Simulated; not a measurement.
The (111)B surface of zinc-blende ZnSe, Se-terminated, 2x2 with 3 H on 4 top atoms (bottom of the slab: 2 H on 4 bottom sites)

Calculation: PBE (plane waves to 420 eV, PAW).

Slab: 37 atoms, 13.9 Å thick at the start with caps and adatoms (thin: gaps and levels are the slab's own); k 3x3x1, smearing 0.025 eV, dipole-corrected; 8 atoms held, the rest relaxed; symmetry of the start imposed; spin-polarised, no spin-orbit, no U. The slab shows no gap over 0.04 eV on its mesh. The starting moment vanished. It is one candidate, not shown to be the stable structure of the face.

```yaml
work_function_of_the_top_face: 2.17 eV
energy_released_by_relaxation: 1.52 eV
cost: around 70 core-minutes (rough)
```
